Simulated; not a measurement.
The parent structure is MoS₂ in the 3R-MoS2 type structure (space group R3m, No. 160; layered, stacked along the Cartesian z axis).

```cif
data_MoS2
_chemical_formula_sum 'Mo1 S2'
_space_group_name_H-M_alt 'P 1'
_space_group_IT_number 1
_cell_length_a 6.46091
_cell_length_b 6.46091
_cell_length_c 6.46091
_cell_angle_alpha 28.451
_cell_angle_beta 28.451
_cell_angle_gamma 28.451
loop_
_space_group_symop_operation_xyz
  'x, y, z'
loop_
_atom_site_label
_atom_site_type_symbol
_atom_site_fract_x
_atom_site_fract_y
_atom_site_fract_z
_atom_site_occupancy
Mo1 Mo 0.00000 0.00000 0.00000 1
S1 S 0.75029 0.75029 0.75029 1
S2 S 0.58300 0.58300 0.58300 1
```

All numbers come from plane-wave PAW DFT at the r2SCAN+rVV10 level (unnamed code 500 eV), spin-orbit coupling left out, earlier PAW set.

Base values:

| Property | Value |
|---|---|
| Gap character | indirect, T → k = (0.167, -1/2, -0.167) in the run's primitive reciprocal basis |

One thing is altered: the cell is scaled by 0.9900 in all directions, atoms relaxed at fixed cell.

Question: Predict the new largest internal atomic displacement and gap character.

Answer: The largest internal atomic displacement is 0.024 Å; the gap character goes from indirect, T → k = (0.167, -1/2, -0.167) in the run's primitive reciprocal basis to indirect, T → Γ–S₀ (56 % along).

The parent cell is fully relaxed; only the scaled cell carries an imposed strain. No phonon test of stability was made.
